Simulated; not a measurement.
Start of a relaxation of CdI2 on CdI2 on CdI2 on CdI2 (CdI2 octahedral (1T); facing atoms over hollows or bridges):

```
CELL_PARAMETERS angstrom
      4.24647     0.00000     0.00000
     -2.12323     3.67755     0.00000
      0.00000     0.00000    41.06000
ATOMIC_POSITIONS crystal
  I  0.66667 0.33333 0.21919
  Cd 0.00000 0.00000 0.26108
  I  0.33333 0.66667 0.30297
  I  0.00000 0.00000 0.37847
  Cd 0.33333 0.66667 0.42036
  I  0.66667 0.33333 0.46225
  I  0.33333 0.66667 0.53775
  Cd 0.66667 0.33333 0.57964
  I  0.00000 0.00000 0.62153
  I  0.66667 0.33333 0.69703
  Cd 0.00000 0.00000 0.73892
  I  0.33333 0.66667 0.78081
```

Computed with PBE+D3(BJ) (plane waves to 420 eV, PAW). No spin–orbit coupling. Its k-point mesh 9×9×1, Fermi–Dirac width 0.01 eV. A dipole correction is on.

Held fixed: the whole cell; free forces relaxed under 0.012 eV/Å.

Q: What does it relax into, and how much energy is released?

A: The energy falls by 0.064 eV, and the end has space group P-3m1, which the start had and the run cannot lower; the largest move of an atom within the cell is 0.490 Å (I12).

```
CELL_PARAMETERS angstrom
      4.24647     0.00000     0.00000
     -2.12323     3.67755     0.00000
      0.00000     0.00000    41.06000
ATOMIC_POSITIONS crystal
  I  0.66667 0.33333 0.20727
  Cd 0.00000 0.00000 0.24957
  I  0.33333 0.66667 0.29169
  I  0.00000 0.00000 0.37447
  Cd 0.33333 0.66667 0.41658
  I  0.66667 0.33333 0.45866
  I  0.33333 0.66667 0.54134
  Cd 0.66667 0.33333 0.58342
  I  0.00000 0.00000 0.62553
  I  0.66667 0.33333 0.70831
  Cd 0.00000 0.00000 0.75043
  I  0.33333 0.66667 0.79274
```
